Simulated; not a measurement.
**Convergence test for CdIn2O4 (Fd-3m, 14 atoms in the cell)**

```
CELL_PARAMETERS angstrom
      0.00000     4.61102     4.61102
      4.61102     0.00000     4.61102
      4.61102     4.61102     0.00000
ATOMIC_POSITIONS crystal
  Cd 0.25000 0.25000 0.25000
  Cd 0.00000 0.00000 0.00000
  In 0.12500 0.62500 0.62500
  In 0.62500 0.62500 0.12500
  In 0.62500 0.12500 0.62500
  In 0.62500 0.62500 0.62500
  O  0.86175 0.86175 0.86175
  O  0.83525 0.38825 0.38825
  O  0.86175 0.86175 0.41475
  O  0.38825 0.83525 0.38825
  O  0.41475 0.86175 0.86175
  O  0.38825 0.38825 0.38825
  O  0.86175 0.41475 0.86175
  O  0.38825 0.38825 0.83525
```

Method: PBE, PAW files (plane waves).

The starting cell comes from a database of computed structures (which also holds hypothetical and non-ambient phases and stackings), without a prior relaxation at this level. In the base run, with a pressure of about 4 GPa the cell is away from its equilibrium volume at this level. The program's pressure includes its estimate of the finite-basis (Pulay) stress.

Held fixed: basis.ecutwfc = 420 eV; kpoints.mp_grid.grid = 6 6 6; hamiltonian.xc = pbe; hamiltonian.pseudopotentials = {kind: paw} (the program's default PAW files); scf.occupations.method = fixed.

ΔF is the free energy per atom less that of the last row (16).

```tsv
basis.ecutrho_ratio	ΔF (meV/atom)	pressure (GPa)	largest force (eV/Å)	gap on the mesh (eV)
2	-2.3	4.76	0.202	1.042
3	0.04	4.41	0.198	1.041
4	0.00	4.42	0.198	1.041
5	0.00	4.42	0.198	1.041
6	0.00	4.42	0.198	1.041
8	0.00	4.42	0.198	1.041
10	0.00	4.42	0.198	1.041
12	0.00	4.42	0.198	1.041
16	0.00	4.42	0.198	1.041
```

Pressure within 0.1 GPa of the last row: from basis.ecutrho_ratio = 3 on; the one before it is off by 0.34 GPa. The value it settles on is 4.42 GPa at this level of theory and with the other settings as held.

Energy within 0.5 meV/atom of the last row: from basis.ecutrho_ratio = 3 on; the one before it is off by 2.3 meV/atom.

Gaps are taken between levels on the mesh.

Keys are those of the program.
